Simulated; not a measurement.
Consider this model of amorphous B76N76H2 on monolayer 1H MoS2 (0001). Atoms 1 to 48 are the crystal's; the lateral cell is the crystal's, and c was held.

```
CELL_PARAMETERS angstrom
     12.73861     0.00000     0.00000
      0.00000    11.03196     0.00000
      0.00000     0.00000    18.51731
ATOMIC_POSITIONS crystal
  Mo 0.01701 0.15855 0.10029
  Mo 0.14006 0.40947 0.10130
  Mo 0.01635 0.65867 0.10104
  Mo 0.14116 0.90667 0.09984
  Mo 0.26621 0.15468 0.10077
  Mo 0.39563 0.41026 0.10201
  Mo 0.26668 0.65809 0.10217
  Mo 0.39068 0.90869 0.10407
  Mo 0.51664 0.15887 0.10277
  Mo 0.64241 0.40871 0.10254
  Mo 0.51715 0.65980 0.10381
  Mo 0.64245 0.91044 0.10500
  Mo 0.76698 0.15945 0.10214
  Mo 0.89109 0.40944 0.10060
  Mo 0.76701 0.65959 0.10286
  Mo 0.89204 0.90905 0.10193
  S  0.14154 0.07385 0.01523
  S  0.01675 0.32632 0.01590
  S  0.14202 0.57562 0.01673
  S  0.01569 0.82490 0.01596
  S  0.39263 0.07337 0.01772
  S  0.26802 0.32562 0.01826
  S  0.39336 0.57670 0.01833
  S  0.26779 0.82422 0.01761
  S  0.64156 0.07507 0.01880
  S  0.51826 0.32487 0.01748
  S  0.64155 0.57642 0.01930
  S  0.51747 0.82891 0.02204
  S  0.89087 0.07540 0.01681
  S  0.76590 0.32554 0.01699
  S  0.89043 0.57665 0.01691
  S  0.76553 0.82710 0.01908
  S  0.14017 0.07091 0.18332
  S  0.01461 0.32571 0.18413
  S  0.14056 0.57593 0.18589
  S  0.01708 0.82497 0.18563
  S  0.39071 0.07577 0.18736
  S  0.27099 0.32405 0.18223
  S  0.39182 0.57624 0.18718
  S  0.26417 0.82442 0.18682
  S  0.64245 0.07805 0.18789
  S  0.51856 0.32554 0.18712
  S  0.64278 0.57558 0.18760
  S  0.51652 0.82637 0.18901
  S  0.89302 0.07624 0.18575
  S  0.76805 0.32623 0.18643
  S  0.89236 0.57529 0.18615
  S  0.76871 0.82600 0.18786
  B  0.32703 0.10319 0.40126
  B  0.86043 0.69926 0.43338
  B  0.25910 0.87427 0.61494
  B  0.30815 0.15590 0.80821
  B  0.65501 0.83596 0.63381
  B  0.36869 0.26073 0.64055
  B  0.61679 0.02672 0.58357
  B  0.22934 0.44878 0.36439
  B  0.81194 0.68119 0.67057
  B  0.60983 0.30007 0.68339
  B  0.66890 0.62499 0.59578
  B  0.07909 0.29226 0.33401
  B  0.31570 0.55829 0.76389
  B  0.95974 0.09112 0.39876
  B  0.12088 0.22260 0.78819
  B  0.93586 0.74033 0.55847
  B  0.43309 0.12372 0.61864
  B  0.95088 0.95317 0.71391
  B  0.76127 0.93360 0.73085
  B  0.25747 0.29534 0.28502
  B  0.77289 0.33945 0.74108
  B  0.93042 0.34342 0.57880
  B  0.07649 0.27654 0.67113
  B  0.83347 0.16951 0.52089
  B  0.98444 0.41235 0.76373
  B  0.72358 0.54237 0.47168
  B  0.14103 0.15672 0.35939
  B  0.61825 0.95812 0.40348
  B  0.75216 0.11435 0.40528
  B  0.05240 0.46712 0.41847
  B  0.80153 0.49795 0.75926
  B  0.56820 0.84379 0.49994
  B  0.32758 0.70500 0.53972
  B  0.59967 0.43352 0.79221
  B  0.33663 0.47034 0.68051
  B  0.81575 0.90995 0.38793
  B  0.60152 0.64101 0.86089
  B  0.69873 0.30318 0.46231
  B  0.24011 0.09989 0.60740
  B  0.96954 0.62442 0.82433
  B  0.27356 0.94176 0.84478
  B  0.79716 0.68177 0.81288
  B  0.55931 0.39193 0.46140
  B  0.19402 0.60268 0.45714
  B  0.09774 0.17688 0.58420
  B  0.48868 0.67060 0.44593
  B  0.47723 0.82888 0.86808
  B  0.06008 0.90215 0.60540
  B  0.33531 0.72806 0.67587
  B  0.34175 0.76375 0.80895
  B  0.34421 0.65589 0.38361
  B  0.08404 0.97597 0.81568
  B  0.81762 0.01842 0.60873
  B  0.89414 0.84914 0.81870
  B  0.45469 0.60604 0.84999
  B  0.40935 0.30934 0.37581
  B  0.54291 0.16162 0.42066
  B  0.42200 0.88974 0.40353
  B  0.68688 0.83093 0.83753
  B  0.48724 0.39417 0.58963
  B  0.49316 0.57391 0.54518
  B  0.75807 0.20901 0.62682
  B  0.09741 0.07261 0.70273
  B  0.17545 0.81286 0.51258
  B  0.56519 0.21948 0.55362
  B  0.85799 0.57392 0.55795
  B  0.27042 0.88490 0.40905
  B  0.46548 0.25672 0.75238
  B  0.98862 0.52852 0.49298
  B  0.14348 0.03664 0.46831
  B  0.31312 0.95306 0.72468
  B  0.47751 0.50399 0.36683
  B  0.95664 0.97379 0.51178
  B  0.68325 0.74388 0.41924
  B  0.58909 0.91750 0.76182
  B  0.30055 0.32755 0.79933
  N  0.58739 0.72257 0.46223
  N  0.57656 0.89290 0.83310
  N  0.00603 0.51949 0.80668
  N  0.32838 0.81446 0.73703
  N  0.92037 0.65153 0.49514
  N  0.32755 0.60086 0.68984
  N  0.54905 0.34199 0.74607
  N  0.28005 0.98503 0.65213
  N  0.78034 0.21086 0.45623
  N  0.71386 0.42793 0.78661
  N  0.71754 0.26117 0.69299
  N  0.45769 0.62165 0.37123
  N  0.03013 0.28213 0.59863
  N  0.78035 0.88877 0.80360
  N  0.34409 0.78431 0.39360
  N  0.49860 0.39058 0.38609
  N  0.50945 0.70634 0.88482
  N  0.34493 0.97987 0.38788
  N  0.01828 0.02688 0.45244
  N  0.42420 0.18507 0.39856
  N  0.67891 0.42573 0.45023
  N  0.70415 0.87044 0.39688
  N  0.97490 0.92357 0.78950
  N  0.64988 0.91917 0.70224
  N  0.71490 0.08382 0.60383
  N  0.92789 0.46299 0.55144
  N  0.15396 0.08962 0.54492
  N  0.29373 0.43296 0.75351
  N  0.31355 0.36091 0.33910
  N  0.15011 0.16886 0.65944
  N  0.97683 0.86115 0.55409
  N  0.63451 0.08681 0.39349
  N  0.15754 0.85260 0.58599
  N  0.55651 0.60722 0.60663
  N  0.83630 0.25823 0.58199
  N  0.16570 0.92215 0.85631
  N  0.31433 0.03018 0.78811
  N  0.08693 0.09695 0.77799
  N  0.10133 0.53695 0.47246
  N  0.90135 0.72264 0.84195
  N  0.18369 0.90203 0.45613
  N  0.02309 0.18398 0.36045
  N  0.42122 0.65424 0.50845
  N  0.69938 0.70497 0.85286
  N  0.21014 0.12010 0.41269
  N  0.36548 0.85425 0.86606
  N  0.33797 0.77891 0.60478
  N  0.35232 0.63086 0.82242
  N  0.80322 0.62498 0.74277
  N  0.49959 0.45085 0.52006
  N  0.87410 0.04584 0.54245
  N  0.39225 0.24920 0.81132
  N  0.06067 0.31623 0.74371
  N  0.87517 0.40072 0.73944
  N  0.70871 0.72585 0.64191
  N  0.73998 0.56485 0.54845
  N  0.75722 0.64523 0.42135
  N  0.04130 0.97403 0.66897
  N  0.11396 0.41166 0.36137
  N  0.55061 0.52835 0.83551
  N  0.16670 0.22846 0.29412
  N  0.51990 0.91968 0.44102
  N  0.33502 0.17489 0.58606
  N  0.25721 0.56867 0.39348
  N  0.22833 0.69717 0.50473
  N  0.84411 0.96245 0.68070
  N  0.84220 0.04074 0.38387
  N  0.52531 0.09955 0.57269
  N  0.38836 0.39213 0.63171
  N  0.43221 0.18439 0.68877
  N  0.58292 0.25281 0.47581
  N  0.60894 0.89092 0.56866
  N  0.57218 0.31022 0.60926
  N  0.21927 0.24194 0.82259
  N  0.89341 0.67099 0.61794
  N  0.88979 0.81249 0.39866
  H  0.52513 0.67482 0.63730
  H  0.96608 0.83860 0.40500
```

Calculation: PBE, scalar-relativistic without spin-orbit coupling (plane waves to 420 eV, PAW).

The film was packed at random, melted and quenched on the CHGNet potential while the crystal's atoms were held, annealed with the faces free, and all was then relaxed with DFT. N atoms were pushed apart under 1.9 Å during the dynamics, to hinder bonds among them. The hot cell started wider than the set density and was brought back towards it in steps. It is the lowest in DFT energy of 8 quenches. It is a model cell: composition and starting density were chosen by hand. No dispersion term was used.

Neighbours within Mo-Mo 3.04 Å, Mo-S 2.67 Å, Mo-B 2.44 Å, Mo-N 2.48 Å, Mo-H 2.04 Å, S-S 2.46 Å, S-B 2.21 Å, S-N 2.11 Å, S-H 1.63 Å, B-B 1.97 Å, B-N 1.82 Å, B-H 1.38 Å, N-N 1.70 Å, N-H 1.22 Å, H-H 0.90 Å count as bonded. Two cations that share two anions don't count as bonded, nor two that share one unless they lie closer than Mo-Mo 2.95 Å, Mo-S 2.60 Å, Mo-B 2.38 Å, S-S 2.25 Å, S-B 2.02 Å, B-B 1.80 Å.

Problem. Which bonds join crystal and film, and how many per nm² of interface (two interfaces a cell)?

Solution. S-B: 1 (0.4 per nm²).

Problem. Give the coordination and bond lengths of the film's atoms.

Solution. 
```json
{
 "Mean coordination of B by anions": "2.99 (5 with 2, 67 with 3, 4 with 4); 3 close contacts or bonds to cations besides",
 "Mean coordination of N": "3.01 (2 with 2, 71 with 3, 3 with 4)",
 "Mean coordination of H": "1.00 (2 with 1)",
 "Mean B-N bond": "1.476 Å (spread 0.057 Å, 227 counted)",
 "Mean B-B bond": "1.739 Å (spread 0.000 Å, 1 counted)",
 "Mean N-H bond": "1.020 Å (spread 0.001 Å, 2 counted)",
 "Bond angle at B": "mean 118.5°, spread 13.5°",
 "Bond angle at N": "mean 115.6°, spread 18.1°"
}
```
